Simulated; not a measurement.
A structure of (Al,Ti)N alloy cell Al5Ti3N8 (rock salt start) off equilibrium:

```yaml
crystal:
  lattice:
    - [-4.15823, 4.15809, 4.15808]
    - [4.15823, -4.16559, 4.16559]
    - [4.15823, 4.16559, -4.16559]
  atoms:
    - { symbol: Ti, position: [0.01252, 0.25811, 0.75441] }
    - { symbol: Al, position: [0.99583, 0.50054, 0.49519] }
    - { symbol: Al, position: [0.99586, 0.74529, 0.25054] }
    - { symbol: Al, position: [0.25163, 0.99084, 0.74082] }
    - { symbol: Ti, position: [0.01240, 0.00438, 0.00805] }
    - { symbol: Ti, position: [0.25013, 0.24997, 0.50011] }
    - { symbol: Al, position: [0.25161, 0.51081, 0.26079] }
    - { symbol: Al, position: [0.50484, 0.75524, 0.74956] }
    - { symbol: Ti, position: [0.25011, 0.75003, 0.00012] }
    - { symbol: Al, position: [0.50478, 0.99956, 0.50512] }
    - { symbol: Ti, position: [0.48822, 0.24272, 0.24550] }
    - { symbol: Al, position: [0.75091, 0.50071, 0.75023] }
    - { symbol: Ti, position: [0.48813, 0.49548, 0.99269] }
    - { symbol: Al, position: [0.75025, 0.75020, 0.50002] }
    - { symbol: Al, position: [0.75091, 0.00069, 0.25021] }
    - { symbol: Al, position: [0.75019, 0.25019, 0.99998] }
    - { symbol: N, position: [0.50816, 0.75833, 0.26727] }
    - { symbol: N, position: [0.50837, 0.99985, 0.99104] }
    - { symbol: N, position: [0.50819, 0.24095, 0.74985] }
    - { symbol: N, position: [0.75996, 0.50490, 0.25506] }
    - { symbol: N, position: [0.50829, 0.51735, 0.50846] }
    - { symbol: N, position: [0.74888, 0.74937, 0.99949] }
    - { symbol: N, position: [0.73921, 0.99453, 0.74468] }
    - { symbol: N, position: [0.99106, 0.25833, 0.25014] }
    - { symbol: N, position: [0.74880, 0.24917, 0.49980] }
    - { symbol: N, position: [0.99125, 0.50013, 0.00840] }
    - { symbol: N, position: [0.99102, 0.74089, 0.73276] }
    - { symbol: N, position: [0.24990, 0.98737, 0.26251] }
    - { symbol: N, position: [0.99117, 0.98286, 0.49105] }
    - { symbol: N, position: [0.24910, 0.24941, 0.99953] }
    - { symbol: N, position: [0.24991, 0.51258, 0.73732] }
    - { symbol: N, position: [0.24839, 0.74923, 0.49930] }
```

Computed with PBE (plane waves to 420 eV, PAW). Spin–orbit coupling is left out; the runs are not spin-polarised. Its k-point mesh 4×4×4, Fermi–Dirac width 0.05 eV.

Problem. What forces act on the atoms (eV/Å, in the order given), and what is the pressure?

Solution. 
```json
[
 {"atom": "Ti1", "Fx": "0.000", "Fy": "0.382", "Fz": "-0.357"},
 {"atom": "Al2", "Fx": "0.008", "Fy": "-0.102", "Fz": "-0.035"},
 {"atom": "Al3", "Fx": "0.003", "Fy": "-0.034", "Fz": "-0.117"},
 {"atom": "Al4", "Fx": "-0.033", "Fy": "-0.070", "Fz": "-0.076"},
 {"atom": "Ti5", "Fx": "-0.003", "Fy": "-0.344", "Fz": "0.380"},
 {"atom": "Ti6", "Fx": "0.006", "Fy": "-0.013", "Fz": "-0.003"},
 {"atom": "Al7", "Fx": "0.035", "Fy": "-0.070", "Fz": "-0.075"},
 {"atom": "Al8", "Fx": "0.003", "Fy": "0.048", "Fz": "0.016"},
 {"atom": "Ti9", "Fx": "-0.006", "Fy": "-0.011", "Fz": "-0.005"},
 {"atom": "Al10", "Fx": "0.007", "Fy": "0.034", "Fz": "0.049"},
 {"atom": "Ti11", "Fx": "0.000", "Fy": "-0.421", "Fz": "0.221"},
 {"atom": "Al12", "Fx": "-0.002", "Fy": "-0.025", "Fz": "-0.062"},
 {"atom": "Ti13", "Fx": "-0.002", "Fy": "0.232", "Fz": "-0.426"},
 {"atom": "Al14", "Fx": "0.012", "Fy": "0.012", "Fz": "0.006"},
 {"atom": "Al15", "Fx": "0.001", "Fy": "-0.025", "Fz": "-0.062"},
 {"atom": "Al16", "Fx": "-0.011", "Fy": "0.015", "Fz": "0.008"},
 {"atom": "N17", "Fx": "-0.423", "Fy": "-0.337", "Fz": "-0.010"},
 {"atom": "N18", "Fx": "0.426", "Fy": "-0.022", "Fz": "-0.341"},
 {"atom": "N19", "Fx": "0.419", "Fy": "-0.336", "Fz": "-0.013"},
 {"atom": "N20", "Fx": "0.001", "Fy": "-0.129", "Fz": "-0.113"},
 {"atom": "N21", "Fx": "-0.428", "Fy": "-0.019", "Fz": "-0.342"},
 {"atom": "N22", "Fx": "0.001", "Fy": "0.056", "Fz": "0.086"},
 {"atom": "N23", "Fx": "0.001", "Fy": "0.162", "Fz": "0.177"},
 {"atom": "N24", "Fx": "-0.429", "Fy": "0.343", "Fz": "0.066"},
 {"atom": "N25", "Fx": "-0.008", "Fy": "0.035", "Fz": "0.096"},
 {"atom": "N26", "Fx": "-0.419", "Fy": "0.055", "Fz": "0.338"},
 {"atom": "N27", "Fx": "0.426", "Fy": "0.343", "Fz": "0.069"},
 {"atom": "N28", "Fx": "0.000", "Fy": "-0.216", "Fz": "0.246"},
 {"atom": "N29", "Fx": "0.417", "Fy": "0.059", "Fz": "0.338"},
 {"atom": "N30", "Fx": "0.005", "Fy": "0.067", "Fz": "0.077"},
 {"atom": "N31", "Fx": "0.000", "Fy": "0.254", "Fz": "-0.223"},
 {"atom": "N32", "Fx": "-0.007", "Fy": "0.077", "Fz": "0.087"}
]
```

Pressure: -1.49 GPa.
